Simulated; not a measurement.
A structure of In-slab on MoSe2 (a run towards one local minimum of the spacing) (MoSe2 trigonal-prismatic (1H); facing atoms over hollows or bridges; layers strained to one cell) off equilibrium:

```
CELL_PARAMETERS angstrom
      3.28228     0.00000     0.00000
     -1.64114     2.84254     0.00000
      0.00000     0.00000    32.38100
ATOMIC_POSITIONS crystal
  Se 0.66667 0.33333 0.27794
  Mo 0.33333 0.66667 0.32951
  Se 0.66667 0.33333 0.38109
  In 0.00000 0.00000 0.47065
  In 0.33333 0.66667 0.55445
  In 0.66667 0.33333 0.63825
  In 0.00000 0.00000 0.72205
```

The numbers are results of PBE+D3(BJ) (plane waves to 420 eV, PAW), not measurements. No spin–orbit coupling; the runs are not spin-polarised. Its k-point mesh 15×15×1, Fermi–Dirac width 0.05 eV. A dipole correction is on.

Task: What forces act on the atoms (eV/Å, in the order given)?

Result: 
```
atom     Fx     Fy      Fz
----  -----  -----  ------
Se1   0.000  0.000  -0.106
Mo2   0.000  0.000  -0.090
Se3   0.000  0.000   0.138
In4   0.000  0.000   0.016
In5   0.000  0.000   0.168
In6   0.000  0.000  -0.138
In7   0.000  0.000   0.012
```
